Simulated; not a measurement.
**Response to strain in ZrSi2**

Base system: ZrSi2 (space group Cmcm, No. 63; a = 3.704 Å, b = 14.792 Å, c = 3.679 Å). Axes: x, y, z lie along a, b, c of the conventional cell.

Strains are applied to the cell and any free atomic positions relax; under biaxial strain the out-of-plane vector relaxes too.

Method: PBE, no SOC.

Notes on the quantities. energy relative to the base: free energy F.

```csv
case,energy relative to the base,shortest interatomic distance
base,0 meV/atom,2.420 Å
"biaxial strain +1.21 %, plane normal [001], relaxed out of plane",?,2.419 Å
isotropic strain −3.06 %,?,2.371 Å
uniaxial strain ε_yy = −4.77 %,+24 meV/atom,?
```

Problem. Fill in the withheld entries from the trend.

Solution. 
- biaxial strain +1.21 %, plane normal [001], relaxed out of plane, energy relative to the base: +3.6 meV/atom
- isotropic strain −3.06 %, energy relative to the base: +63 meV/atom
- uniaxial strain ε_yy = −4.77 %, shortest interatomic distance: 2.425 Å

Without a gap, meshes like the base's 13×13×13 leave anisotropic stresses uncertain by several tenths of a GPa, and small strain energies with them. No phonon test of stability was made. All final runs are without spin polarisation.
